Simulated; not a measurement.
**A computed series for Cd: element substitutions**

The parent structure is Cd in the hcp (Mg type) structure (space group P6_3/mmc, No. 194).

```
CELL_PARAMETERS angstrom
      2.94579     0.00000     0.00000
     -1.47289     2.55113     0.00000
      0.00000     0.00000     5.60304
ATOMIC_POSITIONS crystal
  Cd 0.33333 0.66667 0.75000
  Cd 0.66667 0.33333 0.25000
```

Each row replaces one element on all its sites; cell and atoms are relaxed.

Levels (PAW): PBEsol (420 eV, no spin-orbit coupling); r2SCAN (500 eV, no spin-orbit coupling); PBEsol+SOC (420 eV, with spin-orbit coupling).

Pressures by level, all at the geometries relaxed with PBEsol:

```json
[
 {"case": "base", "PBEsol": "0.0 GPa", "r2SCAN": "2.3 GPa", "PBEsol+SOC": "-0.2 GPa"},
 {"case": "Cd → Be", "PBEsol": "0.0 GPa", "r2SCAN": "1.1 GPa", "PBEsol+SOC": "0.0 GPa"},
 {"case": "Cd → Mg", "PBEsol": "0.0 GPa", "r2SCAN": "0.1 GPa", "PBEsol+SOC": "0.0 GPa"},
 {"case": "Cd → In", "PBEsol": "0.0 GPa", "r2SCAN": "1.2 GPa", "PBEsol+SOC": "-0.1 GPa"}
]
```

Higher levels are single points at the geometry relaxed with the first level. Differences between runs with and without spin-orbit coupling are approximate. Be and Mg are hcp in nature too, while hcp In is a hypothetical phase (indium is body-centred tetragonal). Each structure was relaxed in the symmetry of its start and not tested for stability.
